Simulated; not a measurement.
This concerns the energy of the reaction as written. Reaction: 4 cell B + H2 (gas) → cell A. The sign is products less reactants.

Cell A: a slab of Pt (fcc, Fm-3m) cut along (111), 30 atoms, hexagonal cell of 5.62 Å (27.3 Å²), symmetry P-3m1 within 0.02 Å, 15.6 Å thick under 15 Å of vacuum, in-plane vectors held at the crystal's; planes from bottom to top: H | Pt4 × 7 | H; added, foreign or displaced atoms, above the top plane and below the bottom plane: two times H bound to 3 Pt at 1.86 Å; spin state with PBE: run without spin, k-point mesh 10×10×1.
```yaml
crystal:
  lattice:
    - [5.61726, 0.00000, 0.00000]
    - [2.80863, 4.86469, 0.00000]
    - [0.00000, 0.00000, 30.93151]
  atoms:
    - { symbol: Pt, position: [0.00335, 0.00335, 0.27622] }
    - { symbol: Pt, position: [0.16667, 0.16667, 0.35182] }
    - { symbol: Pt, position: [0.83349, 0.33326, 0.42618] }
    - { symbol: Pt, position: [0.00000, 0.00000, 0.50000] }
    - { symbol: Pt, position: [0.16667, 0.16667, 0.57416] }
    - { symbol: Pt, position: [0.83397, 0.33301, 0.64780] }
    - { symbol: Pt, position: [0.99665, 0.99665, 0.72378] }
    - { symbol: Pt, position: [0.00335, 0.49329, 0.27622] }
    - { symbol: Pt, position: [0.16603, 0.66699, 0.35220] }
    - { symbol: Pt, position: [0.83333, 0.83333, 0.42584] }
    - { symbol: Pt, position: [0.00000, 0.50000, 0.50000] }
    - { symbol: Pt, position: [0.16651, 0.66674, 0.57382] }
    - { symbol: Pt, position: [0.83333, 0.83333, 0.64818] }
    - { symbol: Pt, position: [0.99665, 0.50671, 0.72378] }
    - { symbol: Pt, position: [0.49329, 0.00335, 0.27622] }
    - { symbol: Pt, position: [0.66699, 0.16603, 0.35220] }
    - { symbol: Pt, position: [0.33326, 0.33326, 0.42618] }
    - { symbol: Pt, position: [0.50000, 0.00000, 0.50000] }
    - { symbol: Pt, position: [0.66674, 0.16651, 0.57382] }
    - { symbol: Pt, position: [0.33301, 0.33301, 0.64780] }
    - { symbol: Pt, position: [0.50671, 0.99665, 0.72378] }
    - { symbol: Pt, position: [0.50000, 0.50000, 0.27815] }
    - { symbol: Pt, position: [0.66699, 0.66699, 0.35220] }
    - { symbol: Pt, position: [0.33326, 0.83349, 0.42618] }
    - { symbol: Pt, position: [0.50000, 0.50000, 0.50000] }
    - { symbol: Pt, position: [0.66674, 0.66674, 0.57382] }
    - { symbol: Pt, position: [0.33301, 0.83397, 0.64780] }
    - { symbol: Pt, position: [0.50000, 0.50000, 0.72185] }
    - { symbol: H, position: [0.16667, 0.16667, 0.75154] }
    - { symbol: H, position: [0.83333, 0.83333, 0.24846] }
```

Cell B: a slab of Pt (fcc, Fm-3m) cut along (111), 7 atoms, hexagonal cell of 2.81 Å (6.8 Å²), symmetry P-3m1 within 0.02 Å, 13.7 Å thick under 16 Å of vacuum, in-plane vectors held at the crystal's; planes from bottom to top: Pt × 7; all atoms within 0.5 Å of the crystal's sites, in a cell too small to show a reconstruction; spin state with PBE: run without spin, k-point mesh 19×19×1.
```yaml
crystal:
  lattice:
    - [2.80863, 0.00000, 0.00000]
    - [1.40432, 2.43235, 0.00000]
    - [0.00000, 0.00000, 29.75942]
  atoms:
    - { symbol: Pt, position: [0.00000, 0.00000, 0.26899] }
    - { symbol: Pt, position: [0.33333, 0.33333, 0.34656] }
    - { symbol: Pt, position: [0.66667, 0.66667, 0.42319] }
    - { symbol: Pt, position: [0.00000, 0.00000, 0.50000] }
    - { symbol: Pt, position: [0.33333, 0.33333, 0.57681] }
    - { symbol: Pt, position: [0.66667, 0.66667, 0.65344] }
    - { symbol: Pt, position: [0.00000, 0.00000, 0.73101] }
```

Reference: an isolated H2 molecule (singlet) in a box of 11 × 11 × 13 Å.

All numbers come from an electronic-structure code, plane waves with PAW, the program's default PAW set, cutoff 420 eV, 500 eV for r2SCAN. The structures are at rest with PBE, within the held lattices; other levels are single points on them. Neutral cells; Fermi-Dirac smearing of at most 0.10 eV in the solids, energies taken to zero width. The lattices are those relaxed with PBE, so at other levels the solids can be strained, which adds to the spread. Larger cells are relaxed from a start prepared with the learned potential CHGNet till forces fall under 0.03 eV/Å, which some starts already meet. A dispersion term (D3(BJ), or D4 for r2SCAN) was computed beside these levels and is taken off wherever the name lacks it. The PAW files were made for PBE and serve at the other functionals too. Space groups of crystals are read within 0.01 Å. No zero-point or thermal terms. The structures are the rest points that the relaxations reached, not proven lowest. The runs are scalar-relativistic, without spin-orbit coupling. No correction for cell size. The cells' k-point meshes differ in density, so the last digit is unsettled. Cell A has symmetry P-3m1 within 0.02 Å and got no random move, so less symmetric positions, which may lie lower, weren't tried.

### Question
Predict the value from PBE.

### Answer
-0.98 eV, for 4 cell B + H2 (gas) → cell A.

### Question
List the value at the remaining levels and say how far they part.

### Answer
| Functional | value (eV) | less PBE |
|---|---|---|
| r2SCAN | -1.13 | -0.15 |

The levels shown span 0.15 eV, from r2SCAN (-1.13) to PBE (-0.98).
